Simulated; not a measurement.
Energy from pressure between two volumes: Sn (R-3m, 2 atoms in the cell)

```yaml
crystal:
  lattice:
    - [0.00000, 3.25423, 3.25423]
    - [3.25423, 0.00000, 3.25423]
    - [3.25423, 3.25423, 0.00000]
  atoms:
    - { symbol: Sn, position: [0.00443, 0.00443, 0.00443] }
    - { symbol: Sn, position: [0.25000, 0.25000, 0.25000] }
```

Method: PBE (plane waves, PAW).

Settings: basis.ecutwfc = 1010 eV; kpoints.mp_grid.grid = 7 7 7; hamiltonian.xc = pbe; hamiltonian.pseudopotentials = {kind: paw} (the program's default PAW files); scf.occupations.method = fermi_dirac; scf.occupations.width = 0.02 eV. This cutoff ends a ladder whose last two steps agree within 1 meV/atom.

The second cell is the first with its lattice scaled by 0.98, at the same fractional positions.

The starting cell has typed, rounded lattice constants, without a prior relaxation at this level. Its lattice was rescaled by up to half a per cent. One atom was moved a little off its site on purpose. The program's pressure includes its estimate of the finite-basis (Pulay) stress.

| cell | volume (Å³/atom) | pressure (GPa) | F less the first cell's (meV/atom) |
|---|---|---|---|
| first | 34.4625 | 2.84 | 0.00 |
| second | 32.4358 | 6.28 | ? |

Question: Estimate the energy of the second cell from the pressures, and the bulk modulus between the two volumes.

Answer: With P = −dF/dV, the trapezoid gives ΔF ≈ −(P₁ + P₂)/2 · ΔV = −(4.560 GPa) · (-2.0267 Å³) = 57.68 meV/atom (1 eV/Å³ = 160.22 GPa). The modulus at fixed fractional positions is B = −ΔP/Δln V = 57 GPa, a mean over the interval; zero pressure lies outside it, so this is not the modulus at equilibrium. P(V) is curved, so the trapezoid lies high by about |ΔV|³·B·(1 + B′)/(12·V̄²) = 1.10 meV/atom for an assumed B′ = 4, which leaves 56.58 meV/atom. The runs gave 56.47 meV/atom, a miss of 0.11 meV/atom. Cases were kept where this miss is small, so the page shows the method and is no test of it.

Left out of this page: 15 runs of the series outside the window shown, repeating another row's setting, or not comparable.

Keys are those of the program.
